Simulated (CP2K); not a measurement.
CP2K 2026.2, DFT, PBE, Gaussian and plane waves, DZVP-MOLOPT bases, GTH-PBE potentials: Cs3Sb (from the phase in space group 225, mp-10378), 4 atoms. Basis and mesh were picked for this test and aren't claimed converged.

| Property | Result |
|---|---|
| cell | 6.54, 6.54, 6.54 Å; 60, 60, 60° |
| task | scf |
| basis | Sb=DZVP-MOLOPT-SR-GTH-q5 Cs=DZVP-MOLOPT-SR-GTH-q9 |
| GLOBAL/RUN_TYPE | ENERGY_FORCE |
| GLOBAL/PRINT_LEVEL | LOW |
| QS/METHOD | GPW |
| QS/EPS_DEFAULT | 1e-12 |
| MGRID/CUTOFF | 400 Ry |
| MGRID/REL_CUTOFF | 50 Ry |
| SCF/SCF_GUESS | ATOMIC |
| SCF/EPS_SCF | 1e-06 |
| SCF/MAX_SCF | 150 |
| SCF/DIAGONALIZATION/ALGORITHM | STANDARD |
| SCF/ADDED_MOS | 6 |
| SCF/SMEAR/METHOD | FERMI_DIRAC |
| SCF/SMEAR/ELECTRONIC_TEMPERATURE | [K] 300 |
| KPOINTS/SCHEME | MONKHORST-PACK 4 4 4 |
| KPOINTS/GAMMA_CENTERED | T |
| GLOBAL/PREFERRED_DIAG_LIBRARY | ELPA (default) |
| MGRID/NGRIDS | 4 (default) |
| basis functions | 55 |

Settings of this run: SCF/MIXING/METHOD = BROYDEN_MIXING, SCF/MIXING/ALPHA = 0.4, SCF/MIXING/NBUFFER = 8, SCF/MIXING/BETA = 2.5, SCF/MIXING/NSKIP = 0; 2 ranks.

```
step       method  convergence  change of energy (Ha)
----  -----------  -----------  ---------------------
1     NoMix/Diag.   0.67675179              -6.64E+01
2     Broy./Diag.   0.03500316               1.77E-01
3     Broy./Diag.   0.45089431               2.15E-01
4     Broy./Diag.   0.20266725              -9.43E-02
5     Broy./Diag.   0.10900850               7.69E-03
6     Broy./Diag.   0.05390652              -1.54E-02
7     Broy./Diag.   0.07311112               2.10E-02
8     Broy./Diag.   0.00442133               3.87E-02
9     Broy./Diag.   0.01232847               3.11E-02
10    Broy./Diag.   0.00289972               1.52E-02
11    Broy./Diag.   0.00185102               8.62E-03
12    Broy./Diag.   0.00156363               3.04E-03
13    Broy./Diag.   0.00052898               5.13E-04
14    Broy./Diag.   0.00058775              -4.51E-04
15    Broy./Diag.   0.00007997              -1.49E-04
16    Broy./Diag.   0.00013497              -3.26E-04
17    Broy./Diag.   0.00005420              -2.44E-04
18    Broy./Diag.   0.00004555              -1.56E-04
19    Broy./Diag.   0.00005002              -9.12E-05
20    Broy./Diag.   0.00001979              -4.32E-05
21    Broy./Diag.   0.00001130              -2.19E-05
22    Broy./Diag.   0.00000353              -6.19E-06
23    Broy./Diag.   0.00000242              -6.32E-06
24    Broy./Diag.   0.00000186              -9.85E-06
25    Broy./Diag.   0.00000032              -4.39E-06
```

It converged after 25 SCF steps.

Problem. The cycle is slow. Which setting should be changed?

Solution. Several could match; the one computed here: SCF/MIXING/BETA = 0.25 (11 SCF steps) or SCF/MIXING/BETA = 0.5 (default) (12 SCF steps), all else kept. The other changes of this size gave: SCF/MIXING/BETA = 1.5 (18). The first change moves the result by: energy under 0.001 meV/atom. Counts are of single runs.
